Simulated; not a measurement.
Given:

```yaml
crystal:
  lattice:
    - [0.00000, 3.03312, 3.03312]
    - [3.03312, 0.00000, 3.03312]
    - [3.03312, 3.03312, 0.00000]
  atoms:
    - { symbol: Zn, position: [0.00000, 0.00000, 0.00000] }
    - { symbol: Te, position: [0.25000, 0.25000, 0.25000] }
```

Level of theory: PBE with spin-orbit coupling, rigid bands (plane waves, PAW). Geometry: cell and atoms relaxed with PBEsol.

Task: Predict the conductivity mass (n e² τ/σ) of dilute electrons at 300 K, by direction if it differs.

Result: 0.094 mₑ.

Task: What conductivity effective mass do dilute holes have at 300 K?

Result: 0.46 mₑ.

Task: And the band gap?

Result: 1.06 eV at this level; semilocal functionals usually fall short of the measured gap.

Rigid bands, one relaxation time for all states, no polarons. Geometry: cell and atoms relaxed with PBEsol.
